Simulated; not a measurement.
How the smallest direct gap on the k points sampled of MoS2 (R3m, No. 160, 3 atoms in the cell; start mp-1434; the layered 3R polytype, a known phase; the commoner 2H polytype has another space group) moves with the method

No measured value is used here.

```tsv
level (code)	value (eV)	cell (Å³/atom)
LDA	1.83	16.91
PBEsol	1.80	17.93
r²SCAN	1.76	19.04
r²SCAN+rVV10	1.79	18.03
```

At these levels the smallest gap is indirect and lower: LDA 0.71, PBEsol 0.99, r²SCAN 1.15, r²SCAN+rVV10 1.02 eV. Computed values are for a static lattice. Spin–orbit coupling is included only where a level's name says +SOC; with heavier elements it mostly lowers gaps and can invert bands. The crystal itself was run without spin with LDA, PBEsol, r²SCAN, r²SCAN+rVV10; a magnetic state was not tried in these runs. Each level is taken at its own relaxed cell. Cutoffs differ between the levels. The program's density-functional and Hartree–Fock values are scalar-relativistic unless marked +SOC, with PAW data made under PBE.

A start named mp-… is a Materials Project structure, which need not be a measured phase.

The program is an electronic-structure code.
